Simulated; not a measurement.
**(CdTe)6/(HgTe)6 zinc blende (001) superlattice on CdTe**

A (001) superlattice of 6 double layers of CdTe and 6 of HgTe (both in the zinc blende type), in-plane lattice that of CdTe; the cell holds Cd6Te12Hg6. Offsets are the edge of HgTe less that of CdTe.

Methods: PBE (plane waves to 420 eV, PAW); r2SCAN (plane waves to 500 eV, PAW); HSE06 (plane waves to 420 eV, PAW); HSE06 with spin-orbit coupling (plane waves to 420 eV, PAW). Geometries and values that name no level are of the first. Values not marked SOC have no spin–orbit coupling. Its k-point mesh 7×7×1, Fermi–Dirac width 0.01 eV. HSE06 ran on meshes of its own (4×4×1, 4×4×3); its edges and gaps are taken over the mesh and over extra points off it, mostly where PBE has its edges.

period: 39.90 Å
in-plane lattice vector: 4.680 Å
PBE gap of the superlattice over the mesh and listed points off it: under 0.05 eV
HSE06 gap of the superlattice over the mesh and listed points off it: 0.35 eV
r2SCAN gap of the superlattice over the mesh and listed points off it: under 0.05 eV
HSE06+SOC gap of the superlattice over the mesh and listed points off it: 0.08 eV
valence offset with the HSE06 line-up: +0.50 eV
valence offset (HSE06+SOC): +0.55 eV

```xyz
24
Lattice="4.6798 0.0000 0.0000 0.0000 4.6798 0.0000 0.0000 0.0000 39.9016" Properties=species:S:1:pos:R:3 pbc="T T T"
Cd     0.0000     0.0000     0.0000
Te     2.3399     0.0000     1.6541
Cd     2.3399     2.3399     3.3081
Te     0.0000     2.3399     4.9622
Cd     0.0000     0.0000     6.6163
Te     2.3399     0.0000     8.2704
Cd     2.3399     2.3399     9.9244
Te     0.0000     2.3399    11.5785
Cd     0.0000     0.0000    13.2326
Te     2.3399     0.0000    14.8867
Cd     2.3399     2.3399    16.5407
Te     0.0000     2.3399    18.1948
Hg     0.0000     0.0000    19.8659
Te     2.3399     0.0000    21.5369
Hg     2.3399     2.3399    23.2080
Te     0.0000     2.3399    24.8791
Hg     0.0000     0.0000    26.5501
Te     2.3399     0.0000    28.2212
Hg     2.3399     2.3399    29.8922
Te     0.0000     2.3399    31.5633
Hg     0.0000     0.0000    33.2344
Te     2.3399     0.0000    34.9054
Hg     2.3399     2.3399    36.5765
Te     0.0000     2.3399    38.2476
```
